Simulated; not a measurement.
Results of LDA (plane waves, PAW) for CsCl-type CuZn.

Settings: plane-wave cutoff 520 eV, 22×22×22 k mesh, Fermi–Dirac smearing of a width set by the program, no spin polarisation, scalar-relativistic PAW data made under PBE.

Computed at the level's own relaxed cell.

Hill averages of the elastic tensor: K = 153.9 GPa, G = 42.3 GPa. The crystal is strongly anisotropic: G lies between the Reuss bound of 19.6 GPa and the Voigt bound of 65.0 GPa, so all that follows from its Hill average is a rough estimate. Volume 11.821 Å³/atom, mean atomic mass 64.478 u.

Work out the density, the sound velocities of a polycrystal and the elastic Debye temperature, and Pugh's ratio at this level.

ρ = 1.66054 × 64.478/11.821 = 9.057 g/cm³. v_l = √[(K + 4G/3)/ρ] = 4.819 km/s and v_t = √(G/ρ) = 2.161 km/s. The mean follows from 3/v_m³ = 1/v_l³ + 2/v_t³: v_m = 2.438 km/s. Θ_D = (ħ/k_B) v_m (6π²/V)^(1/3) = 76.38 K Å s/km × 2.438 × 1.7111 Å⁻¹ = 319 K, counting all atoms of the cell. K/G = 3.64, to be set beside Pugh's rough bound of 1.75 between brittle and ductile metals.
